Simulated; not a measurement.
An input (PBE (PAW, spin-orbit coupling left out)):

Input:
```yaml
crystal:
  lattice:
    - [2.5959043504, 1.4987460755, 4.6406654113]
    - [-2.5959043504, 1.4987460755, 4.6406654113]
    - [0, -2.997492151, 4.6406654113]
  atoms:
    - { symbol: Li, position: [0.7056652737, 0.7056652737, 0.7056652737] }
    - { symbol: Li, position: [0.2056652737, 0.2056652737, 0.2056652737] }
    - { symbol: Ta, position: [0.9877736307, 0.9877736307, 0.9877736307] }
    - { symbol: Ta, position: [0.4877736307, 0.4877736307, 0.4877736307] }
    - { symbol: O, position: [0.6256777547, 0.8692296506, 0.2613636904] }
    - { symbol: O, position: [0.8692296506, 0.2613636904, 0.6256777547] }
    - { symbol: O, position: [0.2613636904, 0.6256777547, 0.8692296506] }
    - { symbol: O, position: [0.7613636904, 0.3692296506, 0.1256777547] }
    - { symbol: O, position: [0.3692296506, 0.1256777547, 0.7613636904] }
    - { symbol: O, position: [0.1256777547, 0.7613636904, 0.3692296506] }
basis: { ecutwfc: 420, ecutrho_ratio: 4, xc_grid: 2, fft_grid_basis: typed }
kpoints: { mp_grid: { grid: [8, 8, 8] } }
hamiltonian:
  xc: pbe
  dispersion: none
  pseudopotentials: { kind: paw }
scf: { occupations: { method: fermi_dirac, width: 0.05 } }
relax: { f_tol: 0.01, max_steps: 60, cell: { stress_tol: 0.02, p_target: 0.9 } }
output: { forces: true, stress: true }
checkpoint: { write: state.ck, write_every: 1000 }
```

Which symmetry and how many k-points will the program report, and about how many plane waves at Γ?

Space group R3c (ITA 161) with 6 operations, k-points 65 of 512, and 2127 plane waves at Γ.

Load acts through the strain it causes; cell and atoms are relaxed under it. Stability against distortions was not tested. The input holds the cell of LiTaO₃ (space group R3c, No. 161) relaxed at zero pressure; the run then relaxes it towards 0.9 GPa. The plane waves are counted for this starting cell.
